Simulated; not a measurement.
**BN: element substitutions**

Start from BN in the h-BN type structure (space group P6_3/mmc, No. 194; a = 2.500 Å, c = 6.412 Å).

Each row replaces one element on all its sites; cell and atoms are relaxed.

Computed with an electronic-structure code, PBEsol-D3(BJ), PAW, cutoff 420 eV, spin-orbit coupling left out.

```
case       density  shortest interatomic distance  c/a ratio
------  ----------  -----------------------------  ---------
base    2.37 g/cm³                        1.444 Å      2.564
N → C   2.62 g/cm³                        1.571 Å      1.661
B → As  5.38 g/cm³                        2.152 Å      1.222
B → P   2.72 g/cm³                        1.827 Å      1.999
```

Swap products start from the parent's structure and keep its symmetry throughout the relaxation, so their layers stay flat and can't pucker; they can be hypothetical, and stability was not tested.
